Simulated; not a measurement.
The reference is Bi₂Se₃ in the Bi2Te3 type structure (space group R-3m, No. 166).

```
Bi2Se3
1.0
    2.04075     1.17823     9.22135
   -2.04075     1.17823     9.22135
    0.00000    -2.35646     9.22135
Bi Se
2 3
Direct
  0.40186   0.40186   0.40186
  0.59814   0.59814   0.59814
  0.00000   0.00000   0.00000
  0.20781   0.20781   0.20781
  0.79219   0.79219   0.79219
```

Calculations: PBEsol-D3(BJ)/PAW, spin-orbit coupling left out, earlier PAW set.

Before the change:

```
Quantity                         Result
-------------------  ------------------
Largest site moment             0.00 μB
Magnetic state       not spin-polarised
Density                      8.17 g/cm³
```

One thing is altered: every Bi is replaced by Fe; the structure is relaxed again.

Task: Predict the new largest site moment.

Result: The largest site moment goes from zero to 1.30 μB.

Task: How does this affect the magnetic state?

Result: The magnetic state goes from not spin-polarised to ferromagnetic.

Task: What does the calculation give for the density after the change?

Result: The density shrinks by 0.736 g/cm³ to 7.44 g/cm³.

The magnetic state is the one reached from parallel starting moments of 4 μB on both Fe atoms; an antiparallel order, which this cell could also hold, was not compared and may lie lower. Stability against distortions was not tested. As relaxed here, Fe2Se3 is a hypothetical phase, not in the database extracts checked. Spin-polarised in the final run: Fe2Se3; the other runs are not. Fe2Se3 changed shape or symmetry markedly on relaxing and may have left the parent's structure type. Gaps under 0.05 eV, about the width of the smearing, are given as zero. The program warned that a D3 coordination switch lies within reach, so dispersion energies are less smooth here.
